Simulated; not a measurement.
Start of a relaxation of TaS2 on TaS2 on TaS2 on TaS2 on TaS2 (TaS2 trigonal-prismatic (1H); facing S atop S, which symmetry holds and which is mostly a maximum against sliding):

```xyz
15
Lattice="3.3128 0.0000 0.0000 -1.6564 2.8690 0.0000 0.0000 0.0000 46.1000" Properties=species:S:1:pos:R:3 pbc="T T T"
S      1.6564     0.9563     9.0000
Ta     0.0000     1.9127    10.5700
S      1.6564     0.9563    12.1400
S      1.6564     0.9563    15.2400
Ta     0.0000     1.9127    16.8100
S      1.6564     0.9563    18.3800
S      1.6564     0.9563    21.4800
Ta     0.0000     1.9127    23.0500
S      1.6564     0.9563    24.6200
S      1.6564     0.9563    27.7200
Ta     0.0000     1.9127    29.2900
S      1.6564     0.9563    30.8600
S      1.6564     0.9563    33.9600
Ta     0.0000     1.9127    35.5300
S      1.6564     0.9563    37.1000
```

Method: PBE+D3(BJ) (plane waves to 420 eV, PAW). Spin–orbit coupling is left out; the runs are not spin-polarised. Its k-point mesh 12×12×1, Fermi–Dirac width 0.05 eV. A dipole correction is on.

Held fixed: the whole cell; free forces relaxed under 0.012 eV/Å.

**Question.** What does it relax into, and how much energy is released?

**Answer.** The energy falls by 0.078 eV, and the end has space group P-6m2, which the start had and the run cannot lower; the largest move of an atom within the cell is 0.468 Å (S13).

```xyz
15
Lattice="3.3128 0.0000 0.0000 -1.6564 2.8690 0.0000 0.0000 0.0000 46.1000" Properties=species:S:1:pos:R:3 pbc="T T T"
S      1.6564     0.9563     8.5407
Ta     0.0000     1.9127    10.1131
S      1.6564     0.9563    11.6717
S      1.6564     0.9563    15.0174
Ta     0.0000     1.9127    16.5818
S      1.6564     0.9563    18.1446
S      1.6564     0.9563    21.4864
Ta     0.0000     1.9127    23.0500
S      1.6564     0.9563    24.6136
S      1.6564     0.9563    27.9554
Ta     0.0000     1.9127    29.5182
S      1.6564     0.9563    31.0826
S      1.6564     0.9563    34.4283
Ta     0.0000     1.9127    35.9869
S      1.6564     0.9563    37.5593
```
